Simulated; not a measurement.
**Zn(O,Se): Zn4O3Se**

A 16-atom cell of Zn(O,Se) started in the wurtzite structure, site fractions O 0.750, Se 0.250, short-range order -0.11 among the nearest mixed sites of the first mixed sublattice (0 is random, a negative value favours unlike neighbours), space group Pmc2_1 at the end, an ordered arrangement that its symmetry holds.

The mixing enthalpy is taken against the end members in the wurtzite type (which need not be the stable form of ZnSe), relaxed in the same cell and mesh.

Methods: PBE (plane waves to 420 eV, PAW); HSE06 (plane waves to 420 eV, PAW). Geometries and values that name no level are of the first. No spin–orbit coupling; PBE gaps are too small against experiment. Its k-point mesh 3×4×4, Fermi–Dirac width 0.01 eV. HSE06 ran on meshes of its own (2×3×3); its edges and gaps are taken over the mesh and over extra points off it, mostly where PBE has its edges.

- volume per atom: 14.50 Å³
- O–Zn bonds (within 1.22 times the sum of covalent radii): 2.028 Å on average, from 2.005 to 2.065 (24)
- Se–Zn bonds (within 1.22 times the sum of covalent radii): 2.440 Å on average, from 2.412 to 2.482 (8)
- mixing enthalpy per site of the mixed sublattice: 159 meV
- departure of the mean lattice parameter from Vegard's line: -0.5 %
- PBE gap over the mesh and listed points off it: 0.75 eV
- HSE06 gap (2×3×3 mesh): 1.91 eV
- gap bowing from this cell (HSE06): 2.6 eV

```yaml
crystal:
  lattice:
    - [7.02887, 0.00000, 0.00000]
    - [0.00000, 5.91726, 0.00000]
    - [0.00000, 0.00000, 5.57629]
  atoms:
    - { symbol: Zn, position: [0.00000, 0.27093, 0.93329] }
    - { symbol: Zn, position: [0.50000, 0.34654, 0.01573] }
    - { symbol: Zn, position: [0.28954, 0.85347, 0.02090] }
    - { symbol: Zn, position: [0.71046, 0.85347, 0.02090] }
    - { symbol: Zn, position: [0.28954, 0.14653, 0.52090] }
    - { symbol: Zn, position: [0.71046, 0.14653, 0.52090] }
    - { symbol: Zn, position: [0.50000, 0.65346, 0.51573] }
    - { symbol: Zn, position: [0.00000, 0.72907, 0.43329] }
    - { symbol: Se, position: [0.00000, 0.31377, 0.37107] }
    - { symbol: O, position: [0.50000, 0.33539, 0.38293] }
    - { symbol: O, position: [0.27675, 0.83473, 0.37959] }
    - { symbol: O, position: [0.72325, 0.83473, 0.37959] }
    - { symbol: O, position: [0.27675, 0.16527, 0.87959] }
    - { symbol: O, position: [0.72325, 0.16527, 0.87959] }
    - { symbol: O, position: [0.50000, 0.66461, 0.88293] }
    - { symbol: Se, position: [0.00000, 0.68623, 0.87107] }
```
